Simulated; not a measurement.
Consider BP in the zinc blende structure (space group F-43m, No. 216; a = 4.5202 Å). Axes: x, y, z lie along the cube axes.

The change: compressive biaxial strain of 0.91 % in the plane normal to [001], as in epitaxy on a mismatched substrate; the out-of-plane cell vector and the atoms relax.

Levels (PAW): PBEsol (420 eV, scalar-relativistic without spin-orbit coupling); r2SCAN (500 eV, no SOC); HSE06 (420 eV, spin-orbit coupling left out).

At the geometry relaxed with PBEsol, these levels gave the following band gaps, in shuffled order: (a) 1.27 eV, (b) 1.82 eV, (c) 0.99 eV.

Problem. Match each gap to its level.

Solution. (a) r2SCAN; (b) HSE06; (c) PBEsol.

Single points use the geometry relaxed with PBEsol. The hybrid gap comes from the SCF mesh plus the semilocal run's edge points and a few special points and is an upper bound. No phonon test of stability was made.
